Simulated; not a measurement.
Consider Zr in the hcp (Mg type) structure (space group P6_3/mmc, No. 194; a = 3.230 Å, c = 5.179 Å; relaxed with 0.1 eV smearing). Axes: x lies along a and z along c of the hexagonal cell.

Computed with PBE (plane waves to 420 eV, PAW, spin-orbit coupling left out).

Strains are applied to the cell and any free atomic positions relax; under biaxial strain the out-of-plane vector relaxes too.

One change was made to it. Results:

| quantity | base | after |
|---|---|---|
| pressure (mean of the normal stresses, compression positive) | 0.0 GPa | 2.0 GPa |
| shortest interatomic distance | 3.191 Å | 3.166 Å |

Problem. Name the change that was made.
(A) biaxial strain −2.00 %, plane normal [001], relaxed out of plane
(B) biaxial strain +3.00 %, plane normal [001], relaxed out of plane
(C) biaxial strain −3.00 %, plane normal [001], relaxed out of plane
(D) biaxial strain −2.50 %, plane normal [001], relaxed out of plane
(E) biaxial strain +2.50 %, plane normal [001], relaxed out of plane

Solution. A, biaxial strain −2.00 %, plane normal [001], relaxed out of plane. For comparison, the shortest interatomic distance in the other runs: biaxial strain +2.50 %, plane normal [001], relaxed out of plane gives 3.179 Å; biaxial strain −2.50 %, plane normal [001], relaxed out of plane gives 3.150 Å; biaxial strain +3.00 %, plane normal [001], relaxed out of plane gives 3.177 Å; biaxial strain −3.00 %, plane normal [001], relaxed out of plane gives 3.133 Å.

Whether these cells are dynamically stable was not tested. All final runs are without spin polarisation.

The program is a quantum-chemistry and plane-wave code.
